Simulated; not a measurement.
**CO on the 1x1 (111) surface of rock-salt TiN (cut with top plane N), one in a 2x2 cell, started at the site 'hollow N-N-N-Ti-Ti-Ti over N at depth 2.3 Å'**

Host crystal: rock-salt TiN, a metal or without a clear band gap (PBE).

The numbers are results of r2SCAN, at the PBE geometry (plane waves to 500 eV, PAW), not measurements.

Slab: 30 atoms (CO on Ti12N16, with N planes on both faces: the composition is Ti3N4, formally Ti(IV) with an empty d band, unlike metallic TiN), 6.9 Å thick at the start under the adsorbate (thin: gaps and levels are the slab's own); k 5x5x1, smearing 0.1 eV, dipole-corrected; single point; on the structure that PBE left under its start's symmetry; no spin, no spin-orbit, no U, no dispersion correction. At the end no host atom lies within bonding distance. In PBE it is, or lies within 0.03 eV of, the lowest of the starts that converged; the order may differ at this level.

```json
{
 "adsorption energy against CO(g) at the same level": "-0.010 eV",
 "gap_of_the_slab_on_its_k_mesh": "1.34 eV",
 "highest_filled_level_below_the_top_vacuum_level": "7.90 eV",
 "change_of_the_step_from_the_bottom_to_the_top_vacuum_level_against_the_clean_slab": "-0.15 eV",
 "height of the binding atom over the mean of the host atoms within 0.3 Å of the top one": "3.615 Å",
 "nearest_host_atoms_of_the_binding_atom": "N at 4.01 Å, N at 4.01 Å, N at 4.01 Å",
 "cost": "around 3 core-minutes (rough)"
}
```

A negative adsorption energy means that the adsorbate is more stable on the surface than in its reference.
